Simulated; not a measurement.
Start from MoTe2 in the 2H-MoS2 type structure (space group P6_3/mmc, No. 194; a = 3.542 Å, c = 14.182 Å; layered, stacked along the Cartesian z axis).

It is then changed as follows: the layers are restacked (two layers a cell, second shifted by a/√3 one way, start P-6m2; a/√3 is a third of the long diagonal of a hexagonal layer's cell, and shifts in brackets are in units of the in-plane vectors) and relaxed.

Levels (PAW): r2SCAN+rVV10 (500 eV, no spin-orbit coupling); HSE06 (420 eV, no spin-orbit coupling).

The geometry is relaxed with r2SCAN+rVV10.

| Property | Result |
|---|---|
| r2SCAN+rVV10 band gap | 0.91 eV |

With HSE06 at the same geometry, the band gap goes up by 0.33 eV (0.91 eV → 1.24 eV).

Single points use the geometry relaxed with r2SCAN+rVV10. HSE06 was sampled on its mesh, a few special points and the semilocal edge points, so its gap is an upper bound. Spin-orbit coupling, missing from the scalar runs, can matter with Te. Whether these cells are dynamically stable was not tested.
